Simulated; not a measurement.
A short convergence ladder for PbO (P4mm, 4 atoms in the cell)

```yaml
crystal:
  lattice:
    - [3.99194, 0.00000, 0.00000]
    - [0.00000, 3.99194, 0.00000]
    - [0.00000, 0.00000, 5.03506]
  atoms:
    - { symbol: Pb, position: [0.50000, 0.00000, 0.77493] }
    - { symbol: Pb, position: [0.00000, 0.50000, 0.23500] }
    - { symbol: O, position: [0.50000, 0.50000, 0.00000] }
    - { symbol: O, position: [0.00000, 0.00000, 0.00000] }
```

Base method: PBE, PAW files (plane waves).

Base settings: basis.ecutwfc = 420 eV; kpoints.mp_grid.grid = 6 6 5; hamiltonian.xc = pbe; hamiltonian.pseudopotentials = {kind: paw} (the program's default PAW files); scf.occupations.method = fermi_dirac; scf.occupations.width = 0.02 eV.

**The width of Fermi-Dirac smearing**

The mesh stays at the base's, so the ladder's end is converged at best in this setting alone.

Only quantities that move along the ladder and can be compared are tabulated.

```tsv
scf.occupations.width	free energy less the last step's (meV/atom)	pressure (GPa)	largest difference of a force vector from the last step's (eV/Å)
1 eV	-302.25	9.29	0.686
0.5 eV	-23.94	5.63	0.090
0.2 eV	-0.24	5.24	0.003
0.1 eV	0.00	5.25	0.000
```

Widest scf.occupations.width that holds the free energy within 1 meV/atom of the last step, with all finer ones: 0.2 eV; the step before is off by 24 meV/atom.

Widest scf.occupations.width that holds the pressure within 0.05 GPa of the last step, with all finer ones: 0.2 eV; the step before is off by 0.38 GPa.

Widest scf.occupations.width that holds the forces within 0.01 eV/Å of the last step, with all finer ones: 0.2 eV; the step before is off by 0.090 eV/Å.

On the base run: the starting cell has typed, rounded lattice constants, without a prior relaxation at this level. Its lattice was rescaled by up to half a per cent. One atom was moved a little off its site on purpose. In the base run, with a pressure of about 5 GPa the cell is away from its equilibrium volume at this level. The program's pressure includes its estimate of the finite-basis (Pulay) stress.

Keys are those of the program.
